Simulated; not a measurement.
**(Pb,Sn)(Se,Te) alloys, rock salt start, 32-atom cells**

Cells and atoms relaxed. Order is of the mixed sites (0 random, negative unlike neighbours favoured); cells of high symmetry are ordered arrangements. Sheared cells and those that changed their type are left out. Enthalpies are against the four end members in the rock salt type, weighted by the products of the site fractions. The rock salt type need not be the stable form of SnSe, so that mixing against the stable forms can cost more.

Calculation: PBE (plane waves to 420 eV, PAW). Gaps are read on a 3×3×3 k-mesh and a few listed points alone, so the true gaps can be smaller or closed. Scalar-relativistic, without spin–orbit coupling; with elements this heavy it can move edges by tenths of an eV.

```json
[
 {"site fractions": "(1) Pb 0.312, Sn 0.688, Se 0.625, Te 0.375", "space group": "P1", "order in the first shell": "-0.07", "volume (Å³/atom)": "30.51", "mixing enthalpy (meV a site of the first mixed sublattice)": "31", "PBE gap (eV)": "0.07"},
 {"site fractions": "(2) Pb 0.375, Sn 0.625, Se 0.625, Te 0.375", "space group": "P1", "order in the first shell": "-0.07", "volume (Å³/atom)": "30.74", "mixing enthalpy (meV a site of the first mixed sublattice)": "45", "PBE gap (eV)": "0.09"},
 {"site fractions": "(3) Pb 0.375, Sn 0.625, Se 0.625, Te 0.375", "space group": "P1", "order in the first shell": "-0.02", "volume (Å³/atom)": "30.69", "mixing enthalpy (meV a site of the first mixed sublattice)": "35", "PBE gap (eV)": "0.14"},
 {"site fractions": "(4) Pb 0.375, Sn 0.625, Se 0.625, Te 0.375", "space group": "Immm", "order in the first shell": "-0.24", "volume (Å³/atom)": "30.80", "mixing enthalpy (meV a site of the first mixed sublattice)": "65", "PBE gap (eV)": "0.22"},
 {"site fractions": "(5) Pb 0.375, Sn 0.625, Se 0.625, Te 0.375", "space group": "P1", "order in the first shell": "-0.02", "volume (Å³/atom)": "30.71", "mixing enthalpy (meV a site of the first mixed sublattice)": "41", "PBE gap (eV)": "0.07"},
 {"site fractions": "(6) Pb 0.750, Sn 0.250, Se 0.375, Te 0.625", "space group": "P1", "order in the first shell": "-0.06", "volume (Å³/atom)": "(withheld)", "mixing enthalpy (meV a site of the first mixed sublattice)": "36", "PBE gap (eV)": "0.06"}
]
```

Complete the blanks.


- (6) Pb 0.750, Sn 0.250, Se 0.375, Te 0.625, volume (Å³/atom): 32.88
